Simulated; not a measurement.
Abridged output:

```
Relaxation: its limit of steps is 50 (relax.max_steps)
Pseudopotential: Pt, paw, valence charge 18
Pseudopotential: S, paw, valence charge 6
Crystal: 3 atoms, lattice volume = 48.086 Å³
Basis set: ecut = 420 eV, 921 PW (Γ), exchange–correlation on 48×48×60 points (8 copies of the dense FFT grid, shifted against one another)
Bands: 19, of which v1, the nominal top of the filled ones, is band 15 counted from 1 (14 counted from 0)
Symmetry: 4 space group operations
k-points: 1240 of 4693
Functional: x = pbesol(κ = 0.804, μ = 0.12345679012345678), c = pbesol(β = 0.046)
SCF iter   1: F=—  HF=-14156.088566 eV  |F-HF|=—  |Δ(HF+E_count)|=         —  Δρ=4.99e-3  dr2=1.28e-2  ethr=1.77e-3  ⟨swp⟩=5.0  Hψ=113847  notcnv=0
SCF iter   2: F=—  HF=-14156.086806 eV  |F-HF|=—  |Δ(HF+E_count)|=   1.76e-3  Δρ=2.91e-3  dr2=4.42e-3  ethr=4.27e-5  ⟨swp⟩=1.6  Hψ=36349  notcnv=0
SCF 1 converged in 7 iterations: F = -14156.085773 eV  dr2 = 1.08e-8
relax step   1: F+E_penalty+E_count = -14156.08577278 eV  Δ(F+E_penalty+E_count) = +0.000e0 eV  max|allowed force component| = 4.340e-5 eV/Å  Δτ_max = 0.0000 Å  P = -0.001 GPa  Ω = 48.086 Å³  (7 SCF iters, dr2 threshold 1.00e-7 eV, accepted)
[... steps on the carried basis left out ...]
relax step   6: F+E_penalty+E_count = -14156.08558509 eV  Δ(F+E_penalty+E_count) = +7.690e-6 eV  max|allowed force component| = 3.280e-4 eV/Å  Δτ_max = 0.0000 Å  P = +0.169 GPa  Ω = 48.049 Å³  stress off target by 2.94e-3 GPa  SCF on the basis re-selected at this cell (its energy is not comparable with the rows above)  (6 SCF iters)
SCF converged after 6 iterations
Free energy (F): -14156.085585 eV
Internal energy: -14156.074366 eV  (E = F + TS)
E sigma→0 (E₀):  -14156.079976 eV
Entropy (-TS):   -0.011219 eV (-3.740 meV/atom)
Fermi energy:    13.695777 eV
  E_disp       = -1.245202  (pairwise vdW)
--- Forces (eV/Å), atoms counted from 1 ---
  atom   1  Pt     0.00000000     0.00000000     0.00000000
  atom   2  S     -0.00000000    -0.00000388     0.00032798
  atom   3  S      0.00000000     0.00000388    -0.00032798
--- Stress (GPa, compression-positive) ---
        0.502097      -0.000000       0.000000
       -0.000000       0.002699       0.000129
        0.000000       0.000129       0.002876
  P = ⅓ Tr σ = 0.1692 GPa (1.692 kbar)
--- Relaxed structure (5 steps of the walk, 5 accepted, 1 SCFs on fresh bases) ---
  cell:  # Å, volume = 48.0488 Å³
    - [3.5506513382434117, -2.8795306821525513e-11, 0.0]
    - [-1.7753256690966868, 3.0850381963119786, 0.002554145020930484]
    - [2.9446518572567954e-14, 0.003630950044197474, 4.386464707595915]
  atoms:
    - { symbol: Pt, position: [7.3872824509821e-32, 6.917796065961634e-43, -1.5557538194652854e-61] }
    - { symbol: S, position: [0.6666828122949515, 0.33336562458990315, 0.2714925299275348] }
    - { symbol: S, position: [0.33331718770504837, 0.6666343754100967, 0.7285074700724654] }
```

Task: What was computed, and what are the main results?

Result: PtS2, 3 atoms in the cell, with PBEsol-D3(BJ) (PAW, without spin-orbit coupling), from a series relaxed to a target (uniaxial stress, 0.5 GPa compression along x). The last SCF converged to F = -14156.085585 eV, or -4718.6952 eV per atom. The total energy compares only with runs of the same code, potentials and settings.

Load acts through the strain it causes; cell and atoms are relaxed under it. Stability under load was not tested beyond the relaxation. At this level the layers are pulled much closer together than in real PtS2, even without load (c = 4.38 Å, and 4.39 Å under it), and the bands overlap, whereas real bulk PtS2 is a semiconductor. The result is thus for a collapsed form, not for the known layered crystal. The final runs are not spin-polarised. The cell was made from PtS$_{2}$ in the CdI2 type structure (space group P-3m1, No. 164; layered) by this change: uniaxial stress, 0.5 GPa compression along x.

Keys are those of the program.
